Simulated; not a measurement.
**AgBr, response to strain**

Base system: AgBr in the rock salt structure (space group Fm-3m, No. 225; a = 5.785 Å). Axes: x, y, z lie along the cube axes.

Strains are applied to the cell and any free atomic positions relax; under biaxial strain the out-of-plane vector relaxes too; under stress the whole cell relaxes.

Level of theory: DFT with r2SCAN, PAW potentials and a 500 eV plane-wave cutoff, no spin-orbit coupling.

Candidates:
(a) biaxial strain −0.52 %, plane normal [001], relaxed out of plane
(b) biaxial strain +2.36 %, plane normal [001], relaxed out of plane
(c) isotropic strain −0.93 %
(d) uniaxial stress, 1 GPa compression along z

Base values:

```
Property   Result
--------  -------
Band gap  1.29 eV
```

### Question
Order them by band gap, highest first.

### Answer
(c) isotropic strain −0.93 % (1.29 eV), (a) biaxial strain −0.52 %, plane normal [001], relaxed out of plane (1.26 eV), (d) uniaxial stress, 1 GPa compression along z (1.21 eV), (b) biaxial strain +2.36 %, plane normal [001], relaxed out of plane (1.17 eV)

Beyond what the load breaks, stability against distortions was not tested.
